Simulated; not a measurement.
**ZnSnP2, pressure series**

Take ZnSnP2 in the chalcopyrite structure (space group I-42d, No. 122; a = 5.650 Å, c = 11.325 Å) as the base.

Cell and atoms are relaxed at each pressure.

All numbers come from r2SCAN (PAW; 500 eV plane waves; no SOC).

```tsv
change	c/a ratio	lattice parameter a
base	2.004	5.650 Å
pressure −2 GPa	2.003	5.707 Å
pressure −1 GPa	2.004	5.678 Å
pressure 1.8 GPa	2.005	[?]
pressure 4.2 GPa	2.006	5.554 Å
pressure 9 GPa	2.007	5.466 Å
pressure 18 GPa	2.010	5.338 Å
pressure 45 GPa	2.021	5.084 Å
pressure 60 GPa	2.035	4.979 Å
```

Question: Fill in the withheld entries from the trend.

Answer: 
- pressure 1.8 GPa, lattice parameter a: 5.606 Å

Load acts through the strain it causes; cell and atoms are relaxed under it. No phonon test of stability was made. Competing high-pressure phases were not computed.
